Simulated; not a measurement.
Starting geometry of a relaxation of a model of amorphous C72, as a machine-learned potential (CHGNet) and a short ab initio anneal left it, thermal displacements included (the thermostat lags, so the frame can be far hotter than the set 300 K). It is a model cell: composition and starting density were chosen by hand, and all elements were melted together.

```xyz
72
Lattice="8.5352 0.0000 0.0000 0.0000 8.5352 0.0000 0.0000 0.0000 8.5352" Properties=species:S:1:pos:R:3 pbc="T T T"
C      6.1753     6.9152     2.6508
C      3.5559     4.0198     6.9943
C      8.0659     8.1370     2.5703
C      7.0212     6.3646     3.8614
C      5.8497     3.3580     8.4783
C      4.6839     4.9145     7.2046
C      1.9910     2.8701     2.6600
C      7.1810     8.4739     7.8517
C      2.8681     5.0483     2.4328
C      3.2367     1.2903     1.4107
C      4.0799     0.4035     5.6333
C      6.3865     2.2101     2.8425
C      7.0677     3.0967     0.5744
C      1.9386     4.2282     3.1132
C      8.3247     5.8435     5.7663
C      4.5972     1.4537     4.7993
C      1.1351     5.3670     0.7344
C      4.5709     4.6753     4.3942
C      0.5771     4.1989     0.9147
C      4.3921     7.0159     1.2793
C      1.7998     0.4668     3.4143
C      2.8571     1.5319     2.8512
C      4.8147     7.4825     7.4809
C      5.2328     7.4225     0.2053
C      2.4186     4.2926     6.4032
C      7.2717     2.1784     1.6001
C      4.1787     6.3139     6.9029
C      8.0955     5.8049     7.1613
C      5.0208     2.1792     2.4794
C      2.1800     5.7126     5.7779
C      4.7789     0.1273     6.7793
C      3.1770     6.6222     5.8555
C      8.1049     7.1825     3.7343
C      6.4784     8.0097     0.5636
C      4.1257     5.3217     3.1765
C      2.0546     8.0684     0.3795
C      6.6771     1.4163     6.2013
C      5.7960     4.5657     7.8992
C      0.7892     7.1150     4.3704
C      0.2936     1.3694     7.1686
C      4.8209     6.3449     2.5797
C      7.9082     1.9145     6.2159
C      1.8716     7.9779     4.1773
C      0.0386     1.8806     1.9326
C      2.6666     1.8145     7.8330
C      0.4986     0.4711     2.6334
C      6.9879     7.7443     1.8734
C      4.7494     2.4723     0.0022
C      4.3844     2.0091     1.2509
C      6.1458     0.4787     7.0267
C      1.0020     2.9881     1.5638
C      1.4826     3.2883     6.2078
C      1.5559     1.9054     6.7678
C      6.6881     2.4971     4.2129
C      8.4670     0.1446     7.6322
C      5.8170     1.9465     5.2160
C      3.6033     2.7803     7.7506
C      6.9059     5.8393     5.1952
C      2.3640     5.7948     1.3797
C      0.9575     5.6756     4.9930
C      5.5537     5.3502     5.2237
C      7.8286     4.2378     0.4242
C      4.1236     1.6550     3.5137
C      7.9506     2.8338     4.9873
C      1.2010     4.4523     4.2279
C      7.0345     5.0968     8.0380
C      0.5778     6.3424     8.2857
C      0.9337     7.6931     8.3801
C      3.1630     7.9447     5.2179
C      2.6959     0.8800     0.2712
C      3.0001     6.9510     0.9093
C      0.5963     3.4526     5.0152
```

The numbers are results of PBE, scalar-relativistic without spin-orbit coupling (plane waves to 420 eV, PAW), not measurements. Sampling: one k-point at (1/4, 1/4, 1/4); Fermi-Dirac width 0.05 eV; no spin polarisation. The cell may change its shape at fixed volume.

Bonds are counted up to C-C 1.72 Å.

Question: What does the relaxation do?

Answer: The energy falls by 285 meV/atom in 13 steps, and the largest force component goes from 8.12 to 0.023 eV/Å. Self-consistency was reached. Stress components of up to 2.1 GPa stay. Mean coordination at one set of cut-offs (metal atoms count anions alone where O, N, F or Cl are present): C 3.00 to 3.00. A later run seeded with moments lost them.

Question: Which 6 atoms move most, and how (Å, apart from the cell's own change and a common shift)?

Answer: 
```json
[
 {"atom": "C18", "dx": "0.22", "dy": "0.51", "dz": "-0.26"},
 {"atom": "C61", "dx": "0.20", "dy": "0.00", "dz": "-0.38"},
 {"atom": "C48", "dx": "-0.15", "dy": "0.20", "dz": "0.33"},
 {"atom": "C13", "dx": "-0.16", "dy": "0.13", "dz": "0.29"},
 {"atom": "C56", "dx": "0.07", "dy": "-0.24", "dz": "-0.23"},
 {"atom": "C41", "dx": "0.14", "dy": "0.10", "dz": "-0.28"}
]
```
